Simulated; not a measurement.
Consider CoPt (space group P4/mmm, No. 123; a = 2.695 Å, c = 3.724 Å; ferromagnetic).

Level of theory: plane-wave PAW DFT at the PBE level (unnamed code 420 eV), spin-orbit coupling left out.

Before the change:

| Item | Result |
|---|---|
| Magnetic state | ferromagnetic |
| Shortest interatomic distance | 2.664 Å |
| Largest site moment | 1.94 μB |

Modification: the moments start antiparallel in the pattern ↑↓ in a 4-atom cell (cell doubled with q = (0, 0, 1/2) in the reciprocal basis of the base), and the cell is relaxed again.

Starting cell:

```xyz
4
Lattice="-2.6948 0.0000 0.0000 0.0000 -2.6948 0.0000 0.0000 0.0000 7.4485" Properties=species:S:1:pos:R:3 pbc="T T T"
Co    -1.3474    -1.3474     1.8621
Co    -1.3474    -1.3474     5.5863
Pt     0.0000     0.0000     0.0000
Pt     0.0000     0.0000     3.7242
```

Signs of the starting moments, in the order of the atoms: + − 0 0.

Task: Estimate the effect on the energy relative to the base, magnetic state, shortest interatomic distance and largest site moment.

Result: The energy grows by 0.02 eV/atom (to 0.01 eV only: unlike meshes or grids); the magnetic state becomes antiferromagnetic (moments cancel) (base: ferromagnetic); the shortest interatomic distance decreases by 0.013 Å, from 2.664 Å to 2.651 Å; the largest site moment stays essentially unchanged (1.94 μB against 1.93 μB).

The magnetic state is the one reached from the starting moments; the real material's order can differ, and small cells can't hold many antiferromagnetic ones. No phonon test of stability was made.
